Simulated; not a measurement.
Consider a 16-atom cell of (Zr,W)N started in the rock salt structure, site fractions Zr 0.500, W 0.500, short-range order -0.33 in the first shell of the mixed sites (0 is random, a negative value favours unlike neighbours), space group P4/mmm at the end, an ordered arrangement that its symmetry holds. Its start:

```yaml
crystal:
  lattice:
    - [0.00000, 4.49602, 4.50885]
    - [4.49602, 0.00000, 4.50885]
    - [4.49602, 4.49602, 0.00000]
  atoms:
    - { symbol: W, position: [0.00000, 0.00000, 0.00000] }
    - { symbol: W, position: [0.00000, 0.00000, 0.50000] }
    - { symbol: Zr, position: [0.00000, 0.50000, 0.00000] }
    - { symbol: Zr, position: [0.00000, 0.50000, 0.50000] }
    - { symbol: Zr, position: [0.50000, 0.00000, 0.00000] }
    - { symbol: Zr, position: [0.50000, 0.00000, 0.50000] }
    - { symbol: W, position: [0.50000, 0.50000, 0.00000] }
    - { symbol: W, position: [0.50000, 0.50000, 0.50000] }
    - { symbol: N, position: [0.25000, 0.25000, 0.25000] }
    - { symbol: N, position: [0.25000, 0.25000, 0.75000] }
    - { symbol: N, position: [0.25000, 0.75000, 0.25000] }
    - { symbol: N, position: [0.25000, 0.75000, 0.75000] }
    - { symbol: N, position: [0.75000, 0.25000, 0.25000] }
    - { symbol: N, position: [0.75000, 0.25000, 0.75000] }
    - { symbol: N, position: [0.75000, 0.75000, 0.25000] }
    - { symbol: N, position: [0.75000, 0.75000, 0.75000] }
```

The mixing enthalpy is taken against the end members in the rock salt type (which need not be the stable form of WN), relaxed in the same cell and mesh, with WN held in the symmetric form, which may not be a minimum.

Calculation: PBE (plane waves to 420 eV, PAW). No spin–orbit coupling; with elements this heavy it can move edges by tenths of an eV. Its k-point mesh 5×5×5, Fermi–Dirac width 0.05 eV.

```csv
end member,weight,volume per atom (Å³)
ZrN,0.500,12.13
WN,0.500,10.31
```

Q: Predict the alloy's volume, bond lengths and mixing enthalpy.

A: 
| Property | Result |
|---|---|
| volume per atom | 11.11 Å³ |
| N–W bonds | 2.232 Å on average, from 2.229 to 2.233 (24) |
| N–Zr bonds | 2.232 Å on average, from 2.229 to 2.233 (24) |
| mixing enthalpy per site of the mixed sublattice | -41 meV |
| departure of the mean lattice parameter from Vegard's line | -0.2 % |
